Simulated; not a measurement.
## Effect of Se → Os on CdSe

The reference is CdSe in the wurtzite structure (space group P6_3mc, No. 186; a = 4.3400 Å, c = 7.0780 Å).

It is then changed as follows: Os takes the place of Se on all its sites, then cell and atoms are relaxed.

Computed with Kohn–Sham DFT with the r2SCAN functional, run with PAW and 500 eV plane waves, scalar-relativistic without spin-orbit coupling. Γ-centred 12×12×9 mesh, Fermi–Dirac width 0.05 eV, for the changed cell.

The volume per atom drops by 5.20 Å³, from 28.86 Å³ to 23.66 Å³ and the density goes up by 5.113 g/cm³, from 5.50 g/cm³ to 10.62 g/cm³. The shortest interatomic distance shrinks by 0.0266 Å to 2.629 Å and the band gap changes from 1.11 eV to zero.

With Os present, leaving out spin-orbit coupling can change the band edges. No phonon test of stability was made. As relaxed here, CdOs is a hypothetical phase, not in the database extracts checked. All final runs are without spin polarisation. CdOs (to P6_3/mmc) changed shape or symmetry markedly on relaxing and may have left the parent's structure type. CdOs has a high density of states at the Fermi level and may be magnetic at this level.
